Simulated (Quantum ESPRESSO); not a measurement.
**Quantum ESPRESSO on FeIr3 (Pm-3m, 4 atoms in the cell)**

No slip was planted in this input, yet its SCF did not converge at the first settings. Method: DFT, LDA (PZ), plane waves, GBRV 1.5 ultrasoft (LDA) pseudopotentials.

Input as run:

```fortran
&control
    calculation = 'scf'
    prefix = 'pwscf'
    outdir = './tmp/'
    pseudo_dir = './'
    tprnfor = .true.
    tstress = .true.
/
&system
    ibrav = 0
    nat = 4
    ntyp = 2
    ecutwfc = 50
    ecutrho = 400
    occupations = 'smearing'
    smearing = 'gauss'
    degauss = 0.0073499
    nspin = 2
    starting_magnetization(1) = 0.250
/
&electrons
    conv_thr = 1.0e-11
    mixing_beta = 0.3
/
ATOMIC_SPECIES
Fe    55.8450  fe_lda_v1.5.uspp.F.UPF
Ir   192.2170  ir_lda_v1.2.uspp.F.UPF
ATOMIC_POSITIONS angstrom
Fe    0.0000000000    0.0000000000    0.0000000000
Ir    0.0000000000    1.8994350000    1.8994350000
Ir    1.8994350000    0.0000000000    1.8994350000
Ir    1.8994350000    1.8994350000    0.0000000000
K_POINTS automatic
4 4 4  0 0 0
CELL_PARAMETERS angstrom
   3.7988700000     0.0000000000     0.0000000000
   0.0000000000     3.7988700000     0.0000000000
   0.0000000000     0.0000000000     3.7988700000
```

Output (repeated stretches shortened):

```
     Self-consistent Calculation

     iteration #  1     ecut=    50.00 Ry     beta= 0.30

     negative rho (up, down):  5.005E-01 4.927E-01

     total energy              =    -793.32974480 Ry
     estimated scf accuracy    <      10.12943818 Ry

     total magnetization       =     1.78 Bohr mag/cell
     absolute magnetization    =     1.92 Bohr mag/cell

     iteration #  2     ecut=    50.00 Ry     beta= 0.30

     negative rho (up, down):  5.043E-01 4.973E-01

     total energy              =    -794.32858536 Ry
     estimated scf accuracy    <      29.06465206 Ry

     total magnetization       =     0.23 Bohr mag/cell
     absolute magnetization    =     0.25 Bohr mag/cell

   [... lines left out ...]

   [... 95 blocks of this kind left out ...]

     iteration # 99     ecut=    50.00 Ry     beta= 0.30

     negative rho (up, down):  4.687E-01 4.555E-01

     total energy              =    -795.95256912 Ry
     estimated scf accuracy    <       0.00000381 Ry

     total magnetization       =     2.15 Bohr mag/cell
     absolute magnetization    =     2.33 Bohr mag/cell

     iteration #100     ecut=    50.00 Ry     beta= 0.30

     negative rho (up, down):  4.661E-01 4.577E-01

     total energy              =    -795.95175099 Ry
     estimated scf accuracy    <       0.00001049 Ry

     total magnetization       =     2.34 Bohr mag/cell
     absolute magnetization    =     2.52 Bohr mag/cell
     End of self-consistent calculation

     convergence NOT achieved after 100 iterations: stopping

   JOB DONE.
```

Task: Which changes of the SCF settings fix it?

Result: Two separate changes each brought convergence, and others may too. Fermi–Dirac smearing with a larger width (smearing: gauss → fd; degauss: 0.0073499 Ry → 0.0147 Ry) kept the magnetic state. Raising mixing_beta from 0.3 to 0.9 also converged, but on a nonmagnetic state that lies above the energy around which the failed run hovered, so it is no cure for the ferromagnet.

```
change                                                          ending  iterations  energy (eV/atom)  net moment (μB/atom)
-------------------------------------------------------  -------------  ----------  ----------------  --------------------
startingwfc: default → random                            not converged         100                 –                     –
mixing_beta: 0.3 → 0.9                                       converged          28        -2707.3608                  0.00
diago_david_ndim: default → 3                            not converged         100                 –                     –
diagonalization: default → rmm-paro                      not converged         100                 –                     –
smearing: gauss → fd; degauss: 0.0073499 Ry → 0.0147 Ry      converged          21        -2707.4689                  0.54
```

The energies are free energies, with the smearing term included. The two converged runs differ in smearing as well as in magnetic state, so the step between them does not measure the energy gained by magnetism.

The starting cell comes from a database of computed structures (which also holds hypothetical and non-ambient phases and stackings), without a prior relaxation at this level. Its lattice was rescaled by up to half a per cent.
